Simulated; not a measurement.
The reference is Te (space group P3_121, No. 152; a = 4.624 Å, c = 5.903 Å; made of chains).

Computed with DFT with r2SCAN, PAW potentials and a 500 eV plane-wave cutoff, without spin-orbit coupling.

For the base:

| Property | Value |
|---|---|
| Magnetic state | not spin-polarised |
| Largest site moment | 0.00 μB |

One thing is altered: every Te is replaced by Co; the structure is relaxed again.

Q: Predict the new magnetic state.

A: The magnetic state becomes ferromagnetic (base: not spin-polarised).

Q: Predict the new largest site moment.

A: The largest site moment goes from zero to 1.95 μB.

Other magnetic orders, which the real material may have, were not ruled out. Whether these cells are dynamically stable was not tested. On relaxing, the Co cell left the chain structure of Te and became face-centred cubic (Fm-3m), so the moment given is that of fcc Co. No dispersion term is included, though Te is made of chains, so the spacings between its chains can come out too wide. This is not the structure that Co has at room temperature and ambient pressure.
